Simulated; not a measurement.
```
CELL_PARAMETERS angstrom
      4.49889     0.00070     0.13096
      0.00077     4.49856    -0.15699
     -0.91291    -1.15600    31.38526
ATOMIC_POSITIONS crystal
  Mg 0.50698 0.83412 0.12777
  Mg 0.00672 0.33412 0.12774
  Mg 0.00403 0.28300 0.02701
  Mg 0.50133 0.78344 0.02701
  Mg 0.50673 0.93606 0.33125
  Mg 0.00689 0.43627 0.33122
  Mg 0.00697 0.38498 0.22971
  Mg 0.50700 0.88504 0.22974
  Mg 0.50229 0.03643 0.53393
  Mg 0.00439 0.53558 0.53388
  Mg 0.00618 0.48697 0.43317
  Mg 0.50674 0.98707 0.43317
  Si 0.00696 0.85974 0.17892
  Si 0.50592 0.30865 0.07703
  Si 0.00676 0.96150 0.38205
  Si 0.50689 0.41053 0.28049
  Si 0.50546 0.51210 0.48395
  Mo 0.00297 0.62773 0.71722
  Mo 0.50281 0.12776 0.71715
  Mo 0.00252 0.06592 0.59409
  Mo 0.50419 0.56512 0.59128
  Si 0.00381 0.58402 0.63014
  Si 0.50254 0.08446 0.63017
  Si 0.00288 0.10625 0.67430
  Si 0.50326 0.60639 0.67422
  Mo 0.00198 0.75276 0.96680
  Mo 0.50410 0.25472 0.96957
  Si 0.00256 0.14888 0.75905
  Si 0.50269 0.64890 0.75901
  Si 0.00276 0.67005 0.80182
  Si 0.50284 0.17017 0.80187
  Mo 0.00274 0.19118 0.84366
  Mo 0.50271 0.69135 0.84372
  Si 0.00253 0.71276 0.88657
  Si 0.50290 0.21289 0.88666
  Si 0.00377 0.23470 0.93073
  Si 0.50218 0.73508 0.93072
```

The first 17 atoms are the substrate (Mg2Si), the rest the film (MoSi2).

Method: PBE (plane waves to 420 eV, PAW). Scalar-relativistic, without spin–orbit coupling; the runs are not spin-polarised; PBE gaps are too small against experiment. Its k-point mesh 7×7×1, Fermi–Dirac width 0.05 eV.

**Question.** Describe the bonding at the interfaces and give the barriers.

**Answer.** A periodic stack without vacuum, tetragonal MoSi2 (0 0 1) on antifluorite Mg2Si (0 0 1) (film strained to the substrate, started from cuts of the bulks and a machine-learned relaxation; slabs Mg12Si5 and Mo8Si12, which can lie off the formulas): substrate slab Mg12Si5, film Mo8Si12, surface cells [[1, 0], [1, 1]] and [[-1, 1], [-1, -1]], film strained by -1.1 and -1.1 %, outermost planes Mg/Mg and Mo/Mo as cut, which need not be the usual terminations and can put a slab off its formula.
| Item | Value |
|---|---|
| interface area | 20.3 Å² |
| period | 31.34 Å |
| heights between the nearest atoms of the two slabs at the two interfaces | 1.80 and 1.80 Å |
| Mg–Mo contacts across the interfaces within 1.22 times the sum of covalent radii | 16, mean 2.91 Å |
| Mg–Si contacts across the interfaces within 1.22 times the sum of covalent radii | 4, mean 3.02 Å |
| hole barrier (PBE) | 0.18 eV |
| electron barrier (PBE) | 0.03 eV |
